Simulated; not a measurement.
The parent structure is ZnSe in the zinc blende structure (space group F-43m, No. 216).

```xyz
2
Lattice="0.0000 2.8665 2.8665 2.8665 0.0000 2.8665 2.8665 2.8665 0.0000" Properties=species:S:1:pos:R:3 pbc="T T T"
Se     4.2998     4.2998     4.2998
Zn     0.0000     0.0000     0.0000
```

Cartesian axes are those of the cell as printed.

Computed with an electronic-structure code, PBE, PAW, cutoff 420 eV, no spin-orbit coupling, earlier PAW set.

Free-standing slabs (2 atom(s) a layer) normal to [110] with 15 Å of vacuum; in-plane cell held at bulk.

One change was made to it. Results:

```json
[
 {"quantity": "band gap", "base": "1.15 eV", "after": "1.64 eV"},
 {"quantity": "excess energy per area of both faces (slab less bulk energy over the cell's area: twice a surface energy)", "base": "–", "after": "0.62 J/m²"}
]
```

**Question.** Which change produced these results?
(A) 4 layers
(B) 5 layers
(C) 7 layers
(D) 3 layers
(E) 6 layers

**Answer.** E, 6 layers. For comparison, the band gap in the other runs: 3 layers gives 1.91 eV; 7 layers gives 1.58 eV; 5 layers gives 1.72 eV; 4 layers gives 1.85 eV.

Slab and bulk use different k-meshes, which limits the precision of the excess energy. Gaps are read on the SCF mesh and a high-symmetry path. No phonon test of stability was made.
